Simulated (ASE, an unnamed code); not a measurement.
A thermal frame of LaB6 (CaB6 type), cell La8B48, started from the crystal [in the CHGNet run: it stayed crystalline; mean temperature 299 K (target 300 K); density 4.67 g/cm³], from MD with the machine-learned potential CHGNet 0.3.0 in ASE at 300 K. Level of theory: r2SCAN (plane waves, PAW; the unnamed code).

```yaml
plane_wave_cutoff: 500 eV
k-points: one point, (1/4, 1/4, 1/4)
Fermi-Dirac width: 0.086 eV
spin: not polarised; no spin-orbit coupling
```

A check of the k-sampling: on the last frame of the same run a denser mesh moved the PBE forces by 0.054 eV/Å rms, the static pressure by -0.12 GPa and the free energy by 1 meV/atom. CHGNet's forces on these frames are only 0.62 times the DFT ones, so the atoms are displaced more than DFT's own dynamics would at this temperature.

```yaml
crystal:
  lattice:
    - [8.33974, 0.00000, 0.00000]
    - [0.00000, 8.33974, 0.00000]
    - [0.00000, 0.00000, 8.33974]
  atoms:
    - { symbol: La, position: [0.97803, 0.97812, 0.02102] }
    - { symbol: B, position: [0.36775, 0.22952, 0.27327] }
    - { symbol: B, position: [0.22546, 0.07410, 0.28366] }
    - { symbol: B, position: [0.22267, 0.38075, 0.29199] }
    - { symbol: B, position: [0.07243, 0.22648, 0.30000] }
    - { symbol: B, position: [0.23413, 0.23669, 0.43387] }
    - { symbol: B, position: [0.20805, 0.23346, 0.13725] }
    - { symbol: La, position: [0.97635, 0.95754, 0.52058] }
    - { symbol: B, position: [0.36604, 0.22197, 0.80461] }
    - { symbol: B, position: [0.21410, 0.08373, 0.78159] }
    - { symbol: B, position: [0.21969, 0.37084, 0.79438] }
    - { symbol: B, position: [0.07393, 0.23479, 0.77615] }
    - { symbol: B, position: [0.20156, 0.22519, 0.93585] }
    - { symbol: B, position: [0.23200, 0.22912, 0.63191] }
    - { symbol: La, position: [0.97582, 0.48955, 0.02021] }
    - { symbol: B, position: [0.38042, 0.71526, 0.29297] }
    - { symbol: B, position: [0.21045, 0.58299, 0.28038] }
    - { symbol: B, position: [0.22994, 0.87223, 0.28587] }
    - { symbol: B, position: [0.07094, 0.74316, 0.27409] }
    - { symbol: B, position: [0.22913, 0.73803, 0.42995] }
    - { symbol: B, position: [0.22235, 0.73194, 0.12808] }
    - { symbol: La, position: [0.95902, 0.48802, 0.54942] }
    - { symbol: B, position: [0.38218, 0.71998, 0.78334] }
    - { symbol: B, position: [0.21576, 0.57810, 0.78552] }
    - { symbol: B, position: [0.22293, 0.88136, 0.79046] }
    - { symbol: B, position: [0.07234, 0.73076, 0.76716] }
    - { symbol: B, position: [0.22680, 0.73707, 0.92791] }
    - { symbol: B, position: [0.22789, 0.72777, 0.63246] }
    - { symbol: La, position: [0.45740, 0.00913, 0.05162] }
    - { symbol: B, position: [0.86422, 0.22129, 0.29450] }
    - { symbol: B, position: [0.71001, 0.08914, 0.28265] }
    - { symbol: B, position: [0.73383, 0.38242, 0.25773] }
    - { symbol: B, position: [0.56870, 0.23772, 0.26446] }
    - { symbol: B, position: [0.71627, 0.24282, 0.42546] }
    - { symbol: B, position: [0.71896, 0.22014, 0.13282] }
    - { symbol: La, position: [0.47137, 0.97666, 0.53238] }
    - { symbol: B, position: [0.86877, 0.21721, 0.78192] }
    - { symbol: B, position: [0.71298, 0.07744, 0.78742] }
    - { symbol: B, position: [0.73446, 0.37572, 0.77682] }
    - { symbol: B, position: [0.57260, 0.22983, 0.79283] }
    - { symbol: B, position: [0.72544, 0.23772, 0.93084] }
    - { symbol: B, position: [0.70004, 0.23187, 0.63116] }
    - { symbol: La, position: [0.48643, 0.48923, 0.03074] }
    - { symbol: B, position: [0.87625, 0.75475, 0.27817] }
    - { symbol: B, position: [0.74027, 0.58787, 0.26479] }
    - { symbol: B, position: [0.70384, 0.87953, 0.26756] }
    - { symbol: B, position: [0.57874, 0.72373, 0.28923] }
    - { symbol: B, position: [0.73032, 0.72289, 0.42693] }
    - { symbol: B, position: [0.72193, 0.74022, 0.12818] }
    - { symbol: La, position: [0.46918, 0.49265, 0.51942] }
    - { symbol: B, position: [0.87571, 0.73137, 0.77583] }
    - { symbol: B, position: [0.73495, 0.57727, 0.76795] }
    - { symbol: B, position: [0.71400, 0.88132, 0.77894] }
    - { symbol: B, position: [0.58223, 0.71397, 0.76903] }
    - { symbol: B, position: [0.72289, 0.73182, 0.93061] }
    - { symbol: B, position: [0.73211, 0.72507, 0.61807] }
```

Problem. Give the forces on atoms 6, 7, 12, 16, 25, 27, 32, 35, 40, 44 (eV/Å), the static pressure (no kinetic part).

Solution. 
| atom | Fx Fy Fz |
|---|---|
| B6 | -0.578 -1.012 0.448 |
| B7 | -0.078 -0.543 0.086 |
| B12 | -2.029 -1.028 -0.294 |
| B16 | -1.374 0.756 -1.284 |
| B25 | 0.164 0.136 -1.378 |
| B27 | 0.021 -0.908 0.722 |
| B32 | -0.609 0.404 1.570 |
| B35 | 1.190 1.498 -1.878 |
| B40 | -1.355 0.190 -0.065 |
| B44 | -1.170 -1.324 -0.322 |
static pressure (no kinetic part): 0.01 GPa
